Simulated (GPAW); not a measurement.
## A self-consistent single point of a sheet of CdI2 (3 atoms in the cell) with GPAW

Method: LDA (Perdew-Wang 92), GPAW PAW datasets LDA (gpaw-data 1.0.1) (plane waves; GPAW).

This input was run:

```python
from ase import Atoms
from ase.units import GPa
from gpaw import GPAW

atoms = Atoms(['Cd', 'I', 'I'],
              cell=[[4.160288, 0.000000, 0.000000],
                    [-2.080144, 3.602915, 0.000000],
                    [0.000000, 0.000000, 17.447356]],
              positions=[[0.000000, 0.000000, 8.723678],
                         [-0.000002, 2.401945, 10.447355],
                         [2.080146, 1.200970, 7.000001]],
              pbc=True)

calc = GPAW(mode={'name': 'pw', 'ecut': 600},
            xc='LDA',
            kpts=(9, 9, 1),
            occupations={'name': 'fermi-dirac', 'width': 0.136},
            nbands=-9,
            convergence={'forces': 0.001},
            symmetry={'symmorphic': False, 'tolerance': 0.0005},
            maxiter=120)

atoms.calc = calc

energy = atoms.get_potential_energy()
print('Energy (eV):', round(energy, 6))
forces = atoms.get_forces()
print('Forces (eV/Ang):')
print(forces.round(5))
stress = atoms.get_stress()
print('Stress (GPa, Voigt):', (stress / GPa).round(4))
```

The program printed (abridged):

```
Input parameters:
  convergence: {forces: 0.001}
  kpts: [9 9 1]
  maxiter: 120
  mode: {ecut: 600,
         name: pw}
  nbands: -9
  occupations: {name: fermi-dirac,
                width: 0.136}
  symmetry: {symmorphic: False,
             tolerance: 0.0005}

species:
  Cd:
    name: Cadmium
    Z: 48.0
    valence: 12
    core: 36
    charge: 0.0
    file: Cd.LDA.gz

    # Using partial waves for Cd as LCAO basis

  I:
    name: Iodine
    Z: 53.0
    valence: 7
    core: 46
    charge: 0.0
    file: I.LDA.gz

    # Using partial waves for I as LCAO basis

Reference energy: -538802.937109  # eV

Spin-paired calculation

Convergence criteria:
 Maximum [total energy] change in last 3 cyles: 0.0005 eV / valence electron
 Maximum integral of absolute [dens]ity change: 0.0001 electrons / valence electron
 Maximum integral of absolute [eigenst]ate change: 4e-08 eV^2 / valence electron
 Maximum change in the atomic [forces] across last 2 cycles: 0.001 eV/Ang OR
Maximum error relative to the maximum force is below inf
 Maximum number of scf [iter]ations: 120

Symmetries present (total): 12
Symmetries with fractional translations: 0
81 k-points: 9 x 9 x 1 Monkhorst-Pack grid
12 k-points in the irreducible part of the Brillouin zone
       k-points in crystal coordinates                weights
   0:     0.00000000    0.00000000    0.00000000          1/81
   1:     0.11111111    0.00000000    0.00000000          6/81
   2:     0.22222222   -0.11111111    0.00000000          6/81
   [... 7 lines left out ...]
          ...
  11:     0.44444444    0.44444444    0.00000000          6/81

Wave functions: Plane wave expansion
  Cutoff energy: 600.000 eV
  Number of coefficients (min, max): 8706, 8767
  Pulay-stress correction: 0.000000 eV/Ang^3 (de/decut=0.000000)

Occupation numbers: Fermi-Dirac:
  width: 0.1360  # eV

Eigensolver

Densities:
  Coarse grid: 24*24*100 grid
  Fine grid: 48*48*200 grid
  Total Charge: 0.000000

Density mixing:
  Method: separate
  Backend: pulay
  Linear mixing parameter: 0.05
  old densities: 5
  Damping of long wavelength oscillations: 50

Hamiltonian:
  XC and Coulomb potentials evaluated on a 48*48*200 grid
  External potential:
    NoExternalPotential

Number of atoms: 3
Number of atomic orbitals: 17
Number of bands in calculation: 22
Number of valence electrons: 26
Bands to converge: occupied

Density initialized from atomic densities
  17 bands from LCAO basis set
  5 bands from random numbers

Atomic positions and initial magnetic moments

Positions:
   0 Cd     0.000000    0.000000    8.723678    ( 0.0000,  0.0000,  0.0000)
   1 I     -0.000002    2.401945   10.447355    ( 0.0000,  0.0000,  0.0000)
   2 I      2.080146    1.200970    7.000001    ( 0.0000,  0.0000,  0.0000)

Unit cell:
           periodic     x           y           z      points  spacing
  1. axis:    yes    4.160288    0.000000    0.000000    24     0.1501
  2. axis:    yes   -2.080144    3.602915    0.000000    24     0.1501
  3. axis:    yes    0.000000    0.000000   17.447356   100     0.1745

  Lengths:   4.160288   4.160288  17.447356
  Angles:   90.000000  90.000000 120.000001

Effective grid spacing dv^(1/3) = 0.1656

     iter     time        total  log10-change:
                         energy   eigst   dens  force
iter:   1 --:--:--    -7.523730
iter:   2 --:--:--    -7.454129   -2.34  -1.35
iter:   3 --:--:--    -7.260170   -1.69  -1.39
iter:   4 --:--:--    -7.270358   -2.48  -1.59
iter:   5 --:--:--    -7.229290   -2.99  -1.70
iter:   6 --:--:--    -7.229108   -3.25  -2.12
iter:   7 --:--:--    -7.222528c  -3.31  -2.25
iter:   8 --:--:--    -7.222692c  -4.56  -3.01
iter:   9 --:--:--    -7.222416c  -4.33  -3.04
iter:  10 --:--:--    -7.222372c  -6.14  -3.48
iter:  11 --:--:--    -7.222359c  -6.59  -3.73
iter:  12 --:--:--    -7.222350c  -6.77  -3.77
iter:  13 --:--:--    -7.222339c  -6.51  -3.93
iter:  14 --:--:--    -7.222336c  -7.22  -4.04c
iter:  15 --:--:--    -7.222333c  -6.42  -4.06c
iter:  16 --:--:--    -7.222333c  -7.02  -4.23c
iter:  17 --:--:--    -7.222333c  -8.76c -4.32c
iter:  18 --:--:--    -7.222333c  -7.03  -4.35c
iter:  19 --:--:--    -7.222333c  -7.65c -4.66c -2.40
iter:  20 --:--:--    -7.222333c  -8.03c -4.67c -3.21c

Converged after 20 iterations.

Dipole moment: (-0.000000, 0.000000, 0.000000) |e|*Ang

Energy contributions relative to reference atoms: (reference = -538802.937109)

Kinetic:        +19.782199
Potential:      -17.504542
External:        +0.000000
XC:              -9.514630
Entropy (-ST):   -0.000154
Local:           +0.014718
SIC:             +0.000000
--------------------------
Free energy:     -7.222410
Extrapolated:    -7.222333

Showing only first 2 kpts
 Kpt  Band  Eigenvalues  Occupancy
  0    11     -2.64503    1.99973
  0    12     -2.64503    1.99973
  0    13      0.16429    0.00002
  0    14      1.69830    0.00000

  1    11     -3.07249    1.99999
  1    12     -2.65899    1.99976
  1    13      0.53361    0.00000
  1    14      2.20589    0.00000

Fermi level: -1.43267

Gap: 2.334 eV
Transition (v -> c):
  (s=0, k=0, n=12, [0.00, 0.00, 0.00]) -> (s=0, k=9, n=13, [0.44, 0.00, 0.00])
Direct/indirect transitions are different
Direct gap: 2.599 eV
Transition at: (s=0, k=9, n=12, [0.44, 0.00, 0.00])
Energy (eV): -7.222333

Forces in eV/Ang:
  0 Cd    0.00000    0.00000    0.00000
  1 I     0.00000    0.00000   -0.18150
  2 I    -0.00000   -0.00000    0.18150

Stress tensor:
     0.001494     0.000000     0.000000
    -0.000000     0.001494    -0.000000
     0.000000    -0.000000     0.002415
Stress (GPa, Voigt): [ 0.2394  0.2394  0.3869 -0.      0.      0.    ]
```

The run converged in 20 iterations. GPAW prints stress with tension positive.

The starting cell was generated: these elements placed on a structure prototype, without a prior relaxation; it need not be a known phase or ordering of this composition. Its lattice was rescaled in the plane by a random factor within 2.5 % of one. Spin-orbit coupling is off. The log's line on a gap gives a spacing of levels on this mesh, which the program prints for metals too.

Cost on one core of a shared machine: roughly 50 s.
